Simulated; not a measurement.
We consider InSBr (model structure, from the BiTeI type, P3m1, No. 156), described by r²SCAN+SOC (plane waves, PAW).

Run with plane-wave cutoff 560 eV, 12×12×6 k mesh (along the axes of the cell as run), Fermi–Dirac smearing 0.01 eV, PAW data made under PBE.

Cell (relaxed with PBE-D3(BJ)):

```cif
data_BrInS
_chemical_formula_sum 'In1 S1 Br1'
_space_group_name_H-M_alt 'P3m1'
_space_group_IT_number 156
_space_group_name_Hall 'P 3 -2"'
_cell_length_a 3.84880
_cell_length_b 3.84880
_cell_length_c 6.09349
_cell_angle_alpha 90.000
_cell_angle_beta 90.000
_cell_angle_gamma 120.000
loop_
_atom_site_label
_atom_site_type_symbol
_atom_site_symmetry_multiplicity
_atom_site_Wyckoff_symbol
_atom_site_fract_x
_atom_site_fract_y
_atom_site_fract_z
_atom_site_occupancy
In1 In 1 a 0.00000 0.00000 0.90520 1
S1 S 1 c 0.66667 0.33333 0.70573 1
Br1 Br 1 b 0.33333 0.66667 0.20838 1
```

**Question.** What does this level give for the band gap and smallest direct gap on the k points sampled?

**Answer.** 
* **band gap**: 2.56 eV (indirect)
* **smallest direct gap on the k points sampled**: 2.60 eV

Note: the cell keeps the symmetry of its start, so it can be a saddle point; cell and atoms aren't relaxed at this level (largest force 0.22 eV/Å); the spacing of the layers is that of the PBE-D3(BJ) relaxation.

The result took roughly 6 core-minutes.

A model structure was made by putting elements into a prototype or built by hand; it is no filed structure, need not be a known phase, and can be a saddle point held by its symmetry.

The program is a quantum-chemistry and plane-wave code.
